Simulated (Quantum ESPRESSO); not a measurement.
**Input and output of a self-consistent single point for AsS₂ (P2_1, 24 atoms in the cell) (Quantum ESPRESSO)**

Computed with LDA (PZ), GBRV 1.5 ultrasoft (LDA) pseudopotentials (plane waves; Quantum ESPRESSO 7.5).

Input as run:

```fortran
&CONTROL
    calculation = 'scf'
    prefix = 'run'
    outdir = './tmp'
    pseudo_dir = './'
    tprnfor = .true.
    tstress = .true.
/
&SYSTEM
    ibrav = -12
    celldm(1) = 13.8660733093
    celldm(2) = 1.398229123652
    celldm(3) = 1.102789652968
    celldm(5) = -0.284186030673
    nat = 24
    ntyp = 2
    ecutwfc = 40
    ecutrho = 200
    occupations = 'smearing'
    smearing = 'fermi-dirac'
    degauss = 0.00147
/
&ELECTRONS
    conv_thr = 1.0d-9
/
ATOMIC_SPECIES
As    74.9216  as_lda_v1.uspp.F.UPF
S     32.0600  s_lda_v1.4.uspp.F.UPF
ATOMIC_POSITIONS {angstrom}
As    4.2702681252    4.8136272788    0.2386424473
As    0.7677538748    9.9434572788    7.5195645527
As    4.1297356318    4.7412966758    4.3653879148
As    0.9082863682    9.8711266758    3.3928190852
As    5.7200845926    6.9645649978    2.6580393003
As   -0.6820625926    1.8347349978    5.1001676997
As    6.7476601035    1.7391149666    0.9634917273
As   -1.7096381035    6.8689449666    6.7947152727
S     2.7770837271    9.8913382060    6.3701861856
S     2.2609382729    4.7615082060    1.3880208144
S     4.7311070894    1.7778964814    2.1293174932
S     0.3069149106    6.9077264814    5.6288895068
S     3.6629457807    1.4569743166    6.5682532103
S     1.3750762193    6.5868043166    1.1899537897
S     3.8379260332   10.2155434620    1.9309401402
S     1.2000959668    5.0857134620    5.8272668598
S     6.0213549996    4.7506329664    3.0232181038
S    -0.9833329996    9.8804629664    4.7349888962
S     4.8506894978    6.9573832358    0.5326784926
S     0.1873325022    1.8275532358    7.2255285074
S     5.0438230929    4.7336019308    6.4833008437
S    -0.0058010929    9.8634319308    1.2749061563
S     3.8595721199    6.9539975480    4.0272076716
S     1.1784498801    1.8241675480    3.7309993284
K_POINTS {automatic}
2 2 2  0 0 0
```

Log, with long lists cut:

```
     G-vector sticks info
     --------------------
     sticks:   dense  smooth     PW     G-vecs:    dense   smooth      PW
     Sum        4285    3409    957               188195   134607   20195

     bravais-lattice index     =          -12
     lattice parameter (alat)  =      13.8661  a.u.
     unit-cell volume          =    3941.3550 (a.u.)^3
     number of atoms/cell      =           24
     number of atomic types    =            2
     number of electrons       =       136.00
     number of Kohn-Sham states=           82
     kinetic-energy cutoff     =      40.0000  Ry
     charge density cutoff     =     200.0000  Ry
     scf convergence threshold =      1.0E-09
     mixing beta               =       0.7000
     number of iterations used =            8  plain     mixing
     Exchange-correlation=  SLA  PZ   NOGX NOGC
                           (   1   1   0   0   0   0   0)

     crystal axes: (cart. coord. in units of alat)
               a(1) = (   1.000000   0.000000   0.000000 )
               a(2) = (   0.000000   1.398229   0.000000 )
               a(3) = (  -0.313397   0.000000   1.057321 )

     reciprocal axes: (cart. coord. in units 2 pi/alat)
               b(1) = (  1.000000 -0.000000  0.296407 )
               b(2) = (  0.000000  0.715190 -0.000000 )
               b(3) = (  0.000000  0.000000  0.945787 )

     ./as_lda_v1.uspp.F.UPF
     Pseudo is Ultrasoft + core correction, Zval =  5.0
     Using radial grid of  875 points,  6 beta functions with:
     Q(r) pseudized with  8 coefficients,  rinner =    1.300   1.300   1.300
                                                       1.300   1.300

     ./s_lda_v1.4.uspp.F.UPF
     Pseudo is Ultrasoft + core correction, Zval =  6.0
     Using radial grid of  907 points,  6 beta functions with:
     Q(r) pseudized with  8 coefficients,  rinner =    1.300   1.300   1.300
                                                       1.300   1.300

   [... lines left out ...]
        22        S      tau(  22) = (  -0.0007906   1.3442295   0.1737495  )
        23        S      tau(  23) = (   0.5259985   0.9477197   0.5488446  )
        24        S      tau(  24) = (   0.1606040   0.2486051   0.5084761  )

     number of k points=     8  Fermi-Dirac smearing, width (Ry)=  0.0015
                       cart. coord. in units 2pi/alat
        k(    1) = (   0.0000000   0.0000000   0.0000000), wk =   0.2500000
        k(    2) = (   0.0000000   0.0000000  -0.4728934), wk =   0.2500000
        k(    3) = (   0.0000000  -0.3575952   0.0000000), wk =   0.2500000
        k(    4) = (   0.0000000  -0.3575952  -0.4728934), wk =   0.2500000
        k(    5) = (  -0.5000000   0.0000000  -0.1482036), wk =   0.2500000
        k(    6) = (  -0.5000000   0.0000000  -0.6210970), wk =   0.2500000
        k(    7) = (  -0.5000000  -0.3575952  -0.1482036), wk =   0.2500000
        k(    8) = (  -0.5000000  -0.3575952  -0.6210970), wk =   0.2500000

     Dense  grid:   188195 G-vectors     FFT dimensions: (  64,  90,  72)

     Smooth grid:   134607 G-vectors     FFT dimensions: (  60,  80,  64)

     Initial potential from superposition of free atoms

     starting charge     135.9978, renormalised to     136.0000
     Self-consistent Calculation

     iteration #  1     ecut=    40.00 Ry     beta= 0.70
     Davidson diagonalization with overlap
     ethr =  1.00E-02,  avg # of iterations =  2.1

     Threshold (ethr) on eigenvalues was too large:
     Diagonalizing with lowered threshold

     Davidson diagonalization with overlap
     ethr =  5.52E-04,  avg # of iterations =  2.0

     total energy              =    -703.63965829 Ry
     estimated scf accuracy    <       0.73189821 Ry

     iteration #  2     ecut=    40.00 Ry     beta= 0.70
     Davidson diagonalization with overlap
     ethr =  5.38E-04,  avg # of iterations =  3.0

     total energy              =    -703.80984759 Ry
     estimated scf accuracy    <       0.66719540 Ry

     iteration #  3     ecut=    40.00 Ry     beta= 0.70
     Davidson diagonalization with overlap
     ethr =  4.91E-04,  avg # of iterations =  2.0

     total energy              =    -703.92566392 Ry
     estimated scf accuracy    <       0.01973472 Ry

   [... 11 blocks of this kind left out ...]

     iteration # 15     ecut=    40.00 Ry     beta= 0.70
     Davidson diagonalization with overlap
     ethr =  2.41E-12,  avg # of iterations =  7.0

     total energy              =    -703.95022524 Ry
     estimated scf accuracy    <          1.4E-09 Ry

     iteration # 16     ecut=    40.00 Ry     beta= 0.70
     Davidson diagonalization with overlap
     ethr =  1.00E-12,  avg # of iterations =  2.0
     End of self-consistent calculation

          k = 0.0000 0.0000 0.0000 ( 16803 PWs)   bands (ev):

   -11.7114 -11.5625 -10.7996 -10.7919 -10.7281 -10.7037  -9.9182  -9.8925
    -9.0333  -8.9779  -8.6778  -8.4268  -8.3505  -8.1306  -6.8361  -6.7359
    -6.3066  -6.2288  -6.0824  -6.0724  -4.3525  -4.2840  -4.1346  -4.0090
    -1.8665  -1.7502  -1.5835  -1.4962  -1.3816  -0.7880  -0.6006  -0.5276
    -0.5271  -0.4115  -0.3858  -0.3127   0.0695   0.0757   0.1470   0.2026
     0.3722   0.5458   0.5941   0.7641   1.0428   1.2087   1.3941   1.4271
     1.5681   1.5878   1.7794   2.1101   2.2124   2.2691   2.3301   2.4479
     2.5006   2.6752   2.8325   2.8462   3.0104   3.1960   3.2133   3.3203
     3.3905   3.4887   3.5842   3.8839   5.0539   5.7094   5.8989   5.9279
     6.0434   6.1848   6.3711   6.4784   6.6138   6.6622   6.6738   7.0112
     7.0276   7.1796

          k = 0.0000 0.0000-0.4729 ( 16786 PWs)   bands (ev):

   -11.5783 -11.4795 -11.1348 -10.9992 -10.6822 -10.6520  -9.5879  -9.5542
    -9.4767  -9.4055  -8.3743  -8.2957  -8.1842  -7.7524  -7.1817  -6.9626
    -6.7298  -6.7149  -5.4350  -5.2910  -4.8958  -4.7331  -3.7475  -3.6393
    -1.7310  -1.6763  -1.5054  -1.3610  -1.1689  -1.1676  -0.9732  -0.9606
    -0.8224  -0.7465  -0.6449  -0.6360  -0.2239   0.1310   0.4328   0.4795
     0.7034   0.7279   1.0496   1.0752   1.2161   1.2505   1.3763   1.5178
     1.5321   1.7751   1.7923   1.9207   2.0527   2.1374   2.5710   2.5745
     2.6743   2.6956   2.7827   2.8726   2.8971   2.9251   3.1738   3.2638
     3.2787   3.4105   3.5605   3.6659   5.2168   5.3985   5.8928   6.1121
     6.2679   6.2986   6.5460   6.6012   6.6148   6.8280   6.9186   6.9229
     7.2404   7.3349

   [... 6 blocks of this kind left out ...]

     the Fermi energy is     4.4965 ev

!    total energy              =    -703.95022524 Ry
     estimated scf accuracy    <          2.0E-10 Ry
     smearing contrib. (-TS)   =      -0.00000000 Ry
     internal energy E=F+TS    =    -703.95022524 Ry

     The total energy is F=E-TS. E is the sum of the following terms:
     one-electron contribution =     -31.15429376 Ry
   [... lines left out ...]
     atom   12 type  2   force =    -0.00028544    0.00606809   -0.00193421
     atom   13 type  2   force =     0.00216279    0.00225062   -0.00235581
     atom   14 type  2   force =    -0.00216279    0.00225062    0.00235581
     atom   15 type  2   force =    -0.00247339   -0.00232210    0.00315581
     atom   16 type  2   force =     0.00247339   -0.00232210   -0.00315581
     atom   17 type  2   force =     0.00215389   -0.00676839   -0.00314488
     atom   18 type  2   force =    -0.00215389   -0.00676839    0.00314488
     atom   19 type  2   force =    -0.00085766    0.00665631   -0.00631593
     atom   20 type  2   force =     0.00085766    0.00665631    0.00631593
     atom   21 type  2   force =     0.00079011   -0.00657745    0.00427811
     atom   22 type  2   force =    -0.00079011   -0.00657745   -0.00427811
     atom   23 type  2   force =    -0.00178533    0.00305207    0.00352912
     atom   24 type  2   force =     0.00178533    0.00305207   -0.00352912

     Total force =     0.035985     Total SCF correction =     0.000028

          total   stress  (Ry/bohr**3)                   (kbar)     P=      -17.88
  -0.00013586   0.00000000  -0.00001216          -19.99        0.00       -1.79
   0.00000000  -0.00009934   0.00000000            0.00      -14.61        0.00
  -0.00001216   0.00000000  -0.00012943           -1.79        0.00      -19.04

   JOB DONE.
```

The run converged in 16 iterations.

The starting cell comes from a database of computed structures (which also holds hypothetical and non-ambient phases and stackings), without a prior relaxation at this level.

Cost on one core of a shared machine: roughly 20 min.
